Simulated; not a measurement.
Start from BaZrO$_{3}$ in the cubic perovskite structure (space group Pm-3m, No. 221; a = 4.205 Å).

Structures relaxed with r2SCAN/PAW, scalar-relativistic without spin-orbit coupling.

Base:

Simulated powder pattern, Cu Kα, λ = 1.54184 Å (kinematic, ideal powder, no thermal factors, no anomalous dispersion; the 10 strongest lines at most, above 2 %, up to 2θ = 90°):

```
2θ (°)  I/Imax (%)    hkl
------  ----------  -----
30.05          100  (110)
37.03          6.9  (111)
43.02           32  (200)
53.37           40  (211)
62.47           20  (220)
70.86           18  (310)
78.85          6.5  (222)
86.62           22  (321)
```

One thing is altered: a fraction x = 0.5 of the Ba sites is given to Be, ordered in a cell of 10 atoms (starting symmetry Fm-3m) and relaxed within that symmetry, which fixes every atomic position, so only the lattice constant changes. The structure is hypothetical: Be is held at the centre of the twelve-fold site, 2.93 Å from O, far beyond a normal Be–O bond length.

Starting cell:

```
CELL_PARAMETERS angstrom
     -4.13681    -4.13681     0.00000
     -4.13681     0.00000    -4.13681
      0.00000    -4.13681    -4.13681
ATOMIC_POSITIONS crystal
  Be 0.00000 0.00000 0.00000
  Ba 0.50000 0.50000 0.50000
  Zr 0.75000 0.75000 0.75000
  Zr 0.25000 0.25000 0.25000
  O  0.00000 0.50000 0.00000
  O  0.50000 0.00000 0.50000
  O  0.00000 0.00000 0.50000
  O  0.50000 0.50000 0.00000
  O  0.50000 0.00000 0.00000
  O  0.00000 0.50000 0.50000
```

After the change:

Simulated powder pattern, Cu Kα, λ = 1.54184 Å (kinematic, ideal powder, no thermal factors, no anomalous dispersion; the 10 strongest lines at most, above 2 %, up to 2θ = 90°):

| 2θ (°) | d (Å) | I/Imax (%) | hkl |
|---|---|---|---|
| 18.55 | 4.782 | 42 | (111) |
| 21.46 | 4.141 | 10 | (200) |
| 30.53 | 2.928 | 100 | (220) |
| 35.96 | 2.497 | 24 | (311) |
| 43.72 | 2.071 | 38 | (400) |
| 47.87 | 1.900 | 11 | (331) |
| 54.26 | 1.691 | 40 | (422) |
| 63.54 | 1.464 | 23 | (440) |
| 72.13 | 1.310 | 18 | (620) |
| 88.30 | 1.107 | 22 | (642) |

The indices refer to each structure's own conventional cell; one index is shown for lines that coincide. The space group is now Fm-3m (No. 225).

These are small ordered cells, not random alloys; other orderings at the same x differ. No phonon test of stability was made. All final runs are without spin polarisation.
